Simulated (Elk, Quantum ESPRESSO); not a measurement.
## Code comparison for LiNdO3 (Pm-3m, 5 atoms in the cell)

Self-consistent single point.

```
CELL_PARAMETERS angstrom
      3.86531     0.00000     0.00000
      0.00000     3.86531     0.00000
      0.00000     0.00000     3.86531
ATOMIC_POSITIONS crystal
  Li 0.50000 0.50000 0.50000
  Nd 0.00000 0.00000 0.00000
  O  0.50000 0.50000 0.00000
  O  0.00000 0.50000 0.50000
  O  0.50000 0.00000 0.50000
```
Moments meant for the start (each program seeds them in its own way; μB, in the order of the atoms Li Nd O O O): 0.0 3.0 0.0 0.0 0.0.

All programs got the same cell, k-point mesh and kind of occupations, and the same starting moments (in Elk's words: spinpol = true; swidth = 0.00734986 Ha); potentials, basis and cutoffs are each program's usual ones.

| code | model | size of the net moment (μB/atom) | cutoff |
|---|---|---|---|
| Elk | PBEsol, all-electron FP-LAPW, Elk's shipped species files, APW+lo basis with extra local orbitals | 0.83 | rgkmax 7.5 |
| Quantum ESPRESSO | PBEsol, SSSP 1.1.2 precision (PBE) pseudopotentials | 0.20 | 65 Ry |

Site moments (μB, in the order Li Nd O O O): Elk 0.02, 2.81, 0.41, 0.41, 0.41; Quantum ESPRESSO -0.01, 2.92, -0.61, -0.61, -0.61.

The spread over the programs that give each value: size of the net moment within 0.63 μB/atom.

The starting cell comes from a database of computed structures (which also holds hypothetical and non-ambient phases and stackings), without a prior relaxation at this level. Its lattice was rescaled by a random factor within 2.5 % of one. On Elk's run: Spin-orbit coupling is off. The magnetic order is the one reached from the typed start; others were not searched systematically. With U or open f shells several self-consistent states can exist. The f electrons are in the valence without U or exact exchange, which can misplace them near the Fermi level. Spin-orbit terms, which matter for f shells, are left out. Values depend on the basis (sphere radii, cutoffs, local orbitals), which need not be converged.

Question: Why do the programs differ, and what cannot be compared?

Answer: The two runs converged on different magnetic states: the oxygen moments lie parallel to that of Nd in Elk and antiparallel in Quantum ESPRESSO, where they cancel much of it. The net moments therefore don't measure how well the programs agree on one state, and these runs don't show which state is lower. The zero of total energies and Fermi levels follows the potentials and each program's conventions, so they are not compared here. Elk treats all electrons, but the usual bases taken here (sphere radii, linearisation, local orbitals, empty states) were not tested for convergence, so the values are no reference for the others. Site moments depend on each program's spheres or projections; the total moment of the cell does not.

Left out of this page: unnamed code (unsound by tests on forces, stress, charge or solver warnings); FLEUR (failed or unconverged).
